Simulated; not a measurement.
A structure of fcc La (0 0 1) on Si0.875Ge0.125, ordered (0 0 1) (film strained to the substrate, faces as cut) off equilibrium:

```yaml
crystal:
  lattice:
    - [5.50034, 0.00000, -0.15350]
    - [0.00000, 5.50034, -0.20594]
    - [-2.13798, -1.92066, 24.07137]
  atoms:
    - { symbol: Ge, position: [0.98510, 0.97092, 0.19057] }
    - { symbol: Si, position: [0.48298, 0.46899, 0.18966] }
    - { symbol: Si, position: [0.22327, 0.56998, 0.01724] }
    - { symbol: Si, position: [0.58429, 0.20895, 0.01724] }
    - { symbol: Si, position: [0.43089, 0.91782, 0.07441] }
    - { symbol: Si, position: [0.93199, 0.41660, 0.07441] }
    - { symbol: Si, position: [0.70670, 0.69259, 0.13158] }
    - { symbol: Si, position: [0.20429, 0.19017, 0.13126] }
    - { symbol: Ge, position: [0.09730, 0.08276, 0.42122] }
    - { symbol: Si, position: [0.59694, 0.58245, 0.42031] }
    - { symbol: Si, position: [0.26498, 0.74335, 0.24851] }
    - { symbol: Si, position: [0.75737, 0.25101, 0.24850] }
    - { symbol: Si, position: [0.53943, 0.02547, 0.30552] }
    - { symbol: Si, position: [0.03949, 0.52541, 0.30555] }
    - { symbol: Si, position: [0.81519, 0.80099, 0.36253] }
    - { symbol: Si, position: [0.32020, 0.30591, 0.36268] }
    - { symbol: Si, position: [0.38083, 0.85672, 0.47977] }
    - { symbol: Si, position: [0.87129, 0.36618, 0.47974] }
    - { symbol: Si, position: [0.65503, 0.14044, 0.53658] }
    - { symbol: Si, position: [0.15529, 0.64011, 0.53657] }
    - { symbol: Si, position: [0.93566, 0.92086, 0.59625] }
    - { symbol: Si, position: [0.43638, 0.42157, 0.59631] }
    - { symbol: La, position: [0.52216, 0.50734, 0.75265] }
    - { symbol: La, position: [0.01646, 0.00167, 0.75304] }
    - { symbol: La, position: [0.96131, 0.44537, 0.64415] }
    - { symbol: La, position: [0.46019, 0.94647, 0.64414] }
    - { symbol: La, position: [0.68203, 0.66750, 0.97408] }
    - { symbol: La, position: [0.08428, 0.06978, 0.97267] }
    - { symbol: La, position: [0.09292, 0.55096, 0.86610] }
    - { symbol: La, position: [0.56560, 0.07826, 0.86611] }
```

Level of theory: PBE (plane waves to 420 eV, PAW). No spin–orbit coupling; the runs are not spin-polarised. Its k-point mesh 6×6×1, Fermi–Dirac width 0.05 eV.

**Question.** What forces act on the atoms (eV/Å, in the order given), and what is the pressure?

**Answer.** 
| atom | Fx | Fy | Fz |
|---|---|---|---|
| Ge1 | -0.001 | 0.005 | 0.065 |
| Si2 | 0.068 | 0.060 | -0.253 |
| Si3 | -0.527 | 0.467 | -0.034 |
| Si4 | 0.470 | -0.528 | -0.026 |
| Si5 | 0.050 | -0.022 | 0.132 |
| Si6 | -0.022 | 0.052 | 0.132 |
| Si7 | 0.012 | 0.012 | 0.101 |
| Si8 | -0.058 | -0.059 | 0.149 |
| Ge9 | 0.009 | 0.005 | 0.171 |
| Si10 | 0.020 | 0.017 | 0.167 |
| Si11 | -0.022 | 0.005 | 0.006 |
| Si12 | 0.007 | -0.023 | 0.003 |
| Si13 | 0.035 | 0.013 | -0.008 |
| Si14 | 0.028 | 0.020 | -0.014 |
| Si15 | 0.018 | 0.031 | -0.020 |
| Si16 | -0.032 | -0.020 | -0.049 |
| Si17 | -0.024 | 0.038 | -0.087 |
| Si18 | 0.034 | -0.018 | -0.083 |
| Si19 | 0.019 | 0.009 | 0.041 |
| Si20 | 0.006 | 0.020 | 0.043 |
| Si21 | 0.021 | 0.017 | -0.159 |
| Si22 | -0.030 | -0.032 | -0.155 |
| La23 | -0.052 | -0.051 | 0.074 |
| La24 | 0.042 | 0.043 | 0.069 |
| La25 | -0.032 | 0.062 | 0.215 |
| La26 | 0.057 | -0.026 | 0.216 |
| La27 | -0.156 | -0.157 | -0.297 |
| La28 | 0.098 | 0.097 | -0.303 |
| La29 | -0.013 | -0.025 | -0.046 |
| La30 | -0.024 | -0.013 | -0.047 |

Pressure: 0.70 GPa.
